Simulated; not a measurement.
# Report: wurtzite ZnO (P6_3mc), biaxial stress in the basal plane

Cell and atoms are relaxed with PBEsol to each stress (compression positive); bands and masses by PBEsol with spin-orbit coupling, rigid bands (plane waves, PAW). Strains are changes of length against the unloaded cell.

```yaml
crystal:
  lattice:
    - [3.22997, 0.00000, 0.00000]
    - [-1.61498, 2.79723, 0.00000]
    - [0.00000, 0.00000, 5.21435]
  atoms:
    - { symbol: Zn, position: [0.66667, 0.33333, 0.50068] }
    - { symbol: Zn, position: [0.33333, 0.66667, 0.00068] }
    - { symbol: O, position: [0.66667, 0.33333, 0.87963] }
    - { symbol: O, position: [0.33333, 0.66667, 0.37963] }
```

```tsv
stress (GPa)	strain c (%)	strain basal x (%)	gap (eV)	mₑ* c	mₑ* basal x	mₕ* c	mₕ* basal x
-2.00	-0.96	0.94	0.695	0.157	0.151	2.9	1.83
-1.00	-0.47	0.46	0.691	0.156	0.152	2.8	1.83
0	0	0	0.686	0.154	0.153	2.8	1.85
1.00	0.46	-0.46	0.680	0.153	0.153	2.7	1.85
2.00	0.92	-0.92	0.673	0.151	0.154	2.7	1.86
```

c is the normal of the loaded plane; basal y strains as basal x. Masses are conductivity masses at 300 K in electron masses.

### Question
From the two loads next to zero, find the biaxial modulus and the ratio of out-of-plane to in-plane strain.

### Answer
Between -1.00 and 1.00 GPa the strain along basal x changes by -0.92 % and that along c by 0.93 %. The modulus is 2.00/0.0092 = 220 GPa and the ratio of the strains is negative, 1.01 in size (PBEsol, atoms relaxed).

### Question
How fast does the gap move on either side of zero load?

### Answer
Under tension it rises from 0.686 to 0.695 eV over 2.00 GPa, or about 1.0 eV per unit strain; under compression it falls from 0.686 to 0.673 eV over 2.00 GPa, or about 1.4 eV per unit strain. The two slopes differ little; band edges are resolved to about 0.002 eV, which is enough for the trend but not to tell the two slopes apart firmly.

Masses are those of dilute carriers in rigid bands with one relaxation time, without polarons. Third decimals of gaps are kept for the arithmetic. Every relaxation keeps the wurtzite phase (space group P6_3mc under this load), so a transition, a distortion that breaks the symmetry or fracture can't show.
